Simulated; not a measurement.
# What tensor shear ε_xz = +0.80 % does to GaCuSe2

Take GaCuSe₂ in the chalcopyrite structure (space group I-42d, No. 122; a = 5.6718 Å, c = 11.2626 Å) as the base. Axes: x, y, z lie along a, b, c of the conventional cell.

Modification: a pure shear with ε_xz = ε_zx = 0.0080; the atoms relax in the strained cell.

Calculations: PBE (plane waves to 420 eV, PAW, spin-orbit coupling left out). Γ-centred 8×8×8 mesh, Fermi–Dirac width 0.05 eV.

The volume per atom stays 22.64 Å³ and the space group goes from I-42d (No. 122) to C2 (No. 5). The energy rises by 0.7 meV/atom and the pressure (mean of the normal stresses, compression positive) remains 0.0 GPa. The band gap stays zero and the largest internal atomic displacement is 0.013 Å. The stress (xx, yy, zz, yz, xz, xy; compression positive) comes out as (0.0, 0.0, 0.0, 0.0, -0.6, 0.0) GPa (rough).

Cost of the whole job for the changed cell (relaxation, final SCF and bands): very roughly 11 core-minutes.

Without a gap, meshes like the base's 8×8×8 leave anisotropic stresses uncertain by several tenths of a GPa, and small strain energies with them. Stability against distortions was not tested. All final runs are without spin polarisation. Gaps under 0.05 eV, about the width of the smearing, are given as zero. A zero or small gap of GaCuSe2 can be the functional's error rather than a property of the material.

The program is a code for electronic structure.
